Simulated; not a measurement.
## A constructed model of the (0001) surface of wurtzite CdSe (in the relaxation 3 Cd–O bonds formed; 1 O–Se bonds broke), Cd-terminated, 2x2 O adatom at T4 (bottom of the slab: 2 H on 4 bottom sites)

Computed with PBE (plane waves to 420 eV, PAW).

Model: 35-atom slab, 14.3 Å thick at the start with caps and adatoms, 3x3x1 mesh, Fermi-Dirac 0.025 eV, dipole correction, 8 atoms held, the rest relaxed; start symmetry kept, larger cells not searched; no spin, no spin-orbit, no U. In PBE it lies 0.09 eV a 1x1 cell over the lowest computed structure of the same composition (2x2 O adatom at H3).

The gap of the slab on its k-mesh is 0.23 eV and the highest filled level below the top vacuum level is 5.11 eV. The energy released by relaxation is 2.90 eV and the cost is roughly 50 core-minutes.
